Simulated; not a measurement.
This concerns the energy of one form of C over another. The value is E(A) − E(B), in meV per atom.

A: C (Pn-3m), 24 atoms in the cell; this is a structure built by hand that this text hasn't matched to a measured one, k-point mesh 6×6×6 on the run's own vectors.
```
CELL_PARAMETERS angstrom
      6.08046     0.00000     0.00000
      0.00000     6.08046     0.00000
      0.00000     0.00000     6.08046
ATOMIC_POSITIONS crystal
  C  0.58660 0.75000 0.91340
  C  0.58660 0.91340 0.75000
  C  0.75000 0.58660 0.91340
  C  0.75000 0.91340 0.58660
  C  0.91340 0.58660 0.75000
  C  0.91340 0.75000 0.58660
  C  0.08660 0.25000 0.58660
  C  0.08660 0.41340 0.75000
  C  0.25000 0.08660 0.58660
  C  0.25000 0.41340 0.91340
  C  0.41340 0.08660 0.75000
  C  0.41340 0.25000 0.91340
  C  0.08660 0.58660 0.25000
  C  0.08660 0.75000 0.41340
  C  0.25000 0.58660 0.08660
  C  0.25000 0.91340 0.41340
  C  0.41340 0.75000 0.08660
  C  0.41340 0.91340 0.25000
  C  0.58660 0.08660 0.25000
  C  0.58660 0.25000 0.08660
  C  0.75000 0.08660 0.41340
  C  0.75000 0.41340 0.08660
  C  0.91340 0.25000 0.41340
  C  0.91340 0.41340 0.25000
```

B: C (graphite, P6₃/mmc), 4 atoms in the cell, k-point mesh 18×18×6 on the run's own vectors.
```
CELL_PARAMETERS angstrom
      2.46501     0.00000     0.00000
     -1.23251     2.13476     0.00000
      0.00000     0.00000     6.74110
ATOMIC_POSITIONS crystal
  C  0.00000 0.00000 0.25000
  C  0.00000 0.00000 0.75000
  C  0.33333 0.66667 0.25000
  C  0.66667 0.33333 0.75000
```

All numbers come from an electronic-structure code, plane waves with PAW, its PAW set soft_1, cutoff 420 eV, 500 eV for r2SCAN. The structures are at rest with PBE+D3(BJ); other levels are single points on them. Neutral cells; Fermi-Dirac smearing of at most 0.05 eV in the solids, energies taken to zero width. The lattices are those relaxed with PBE+D3(BJ), so at other levels the solids can be strained, which adds to the spread. Larger cells are relaxed from a start prepared with the learned potential CHGNet, on a coarser mesh till forces fall under 0.03 eV/Å, which some starts already meet. A dispersion term (D3(BJ), or D4 for r2SCAN) was computed beside these levels and is taken off wherever the name lacks it. Space groups of crystals are read within 0.01 Å. Nuclei at rest; no vibrational terms. The structures are the rest points that the relaxations reached, not proven lowest. No phonons were computed, so the higher form may be unstable once its symmetry is let go.

Problem. What is the computed value (r2SCAN+D4)?

Solution. 251 meV/atom for A less B, so C (graphite, P6₃/mmc) (B) lies lower.

Problem. How does the value move with the functional?

Solution. 
```json
[
 {"Level": "PBE", "value (meV/atom)": "227", "less r2SCAN+D4": "-24"},
 {"Level": "r2SCAN", "value (meV/atom)": "246", "less r2SCAN+D4": "-5"}
]
```

The levels shown span 24 meV/atom, from PBE (227) to r2SCAN+D4 (251).
